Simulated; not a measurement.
wurtzite AlN, (10-10) cell, strained to ZnO -2.0% (held in plane at the lattice of ZnO strained by -2 %): strain +2.67 and +3.38 % in plane, -1.65 % along the normal after relaxing.

```yaml
crystal:
  lattice:
    - [3.21390, 0.00000, 0.00000]
    - [0.00000, 5.18793, 0.00000]
    - [0.00000, 0.00000, 5.33219]
  atoms:
    - { symbol: Al, position: [0.00000, 0.99936, 0.00101] }
    - { symbol: N, position: [0.00000, 0.37664, 0.00406] }
    - { symbol: Al, position: [0.50000, 0.49936, 0.16565] }
    - { symbol: N, position: [0.50000, 0.87664, 0.16261] }
    - { symbol: Al, position: [0.50000, 0.99936, 0.50101] }
    - { symbol: N, position: [0.50000, 0.37664, 0.50406] }
    - { symbol: Al, position: [0.00000, 0.49936, 0.66565] }
    - { symbol: N, position: [0.00000, 0.87664, 0.66261] }
```

Methods: PBE (plane waves to 420 eV, PAW); PBE with spin-orbit coupling (plane waves to 420 eV, PAW); HSE06 (plane waves to 420 eV, PAW); HSE06 with spin-orbit coupling (plane waves to 420 eV, PAW). Geometries and values that name no level are of the first. Values not marked SOC have no spin–orbit coupling; PBE gaps are too small against experiment. Its k-point mesh 10×6×6, Fermi–Dirac width 0.01 eV. HSE06 ran on meshes of its own (6×4×4, 5×3×3); its edges and gaps are taken over the mesh and over extra points off it, mostly where PBE has its edges.

All levels ran on one geometry.

```csv
level,mesh,gap (eV),valence edge over the mean potential (eV),conduction edge (eV)
PBE,10×6×6,3.60,3.35,6.95
HSE06,6×4×4,4.93,2.43,7.35
PBE+SOC,10×6×6,3.60,3.35,6.95
HSE06+SOC,5×3×3,4.93,2.43,7.36
```
